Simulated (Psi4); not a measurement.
Psi4 1.11, TPSS/def2-svp: Si(OH)(OMe)2(SMe) (CO[Si](O)(OC)SC), 18 atoms. The geometry is a generated start, not checked to be a minimum at this level.

task: energy
method: tpss
basis: def2-svp
memory: 3 GB
maxiter: 100
keys of the molecule block: symmetry c1
scf_type: df (default)
guess: auto, which took SAD (default)
scf_initial_accelerator: adiis (default)
e_convergence: 1e-06 (default)
d_convergence: 1e-06 (default)
dft_radial_points: 75 (default)
dft_spherical_points: 302 (default)
basis functions: 170
grid points: 381965

```xyz
18

C     -0.4796     1.9091    -1.3905
O      0.0232     0.6696    -0.9596
Si     0.0245     0.0572     0.5356
O      0.7306     1.1210     1.5385
O     -1.4182    -0.2458     1.2156
C     -2.3994    -1.1589     0.7912
S      1.1315    -1.7560     0.3269
C      2.6643    -1.1100    -0.4152
H     -1.5031     2.0554    -1.0416
H     -0.4590     1.9127    -2.4807
H      0.1431     2.7183    -1.0062
H      0.6483     0.9953     2.4808
H     -2.7438    -0.9153    -0.2155
H     -3.2309    -1.0878     1.4913
H     -1.9979    -2.1735     0.7942
H      3.0642    -0.3238     0.2155
H      3.3607    -1.9401    -0.4749
H      2.4416    -0.7276    -1.4055
```

One run each on 2 threads. Values of diis_max_vecs tried: 3, 6, 10 (default), 20.

Problem. Which value of diis_max_vecs needs the fewest SCF iterations, and what happens away from it?

Solution. Fewest SCF iterations, within one of each other: 6 with 10, 10 (default) with 10, 20 with 10. The count rises to 16 at 3. All converge to one solution.

```csv
diis_max_vecs,SCF iterations,end
3,16,same solution
6,10,same solution
10 (default),10,same solution
20,10,same solution
```
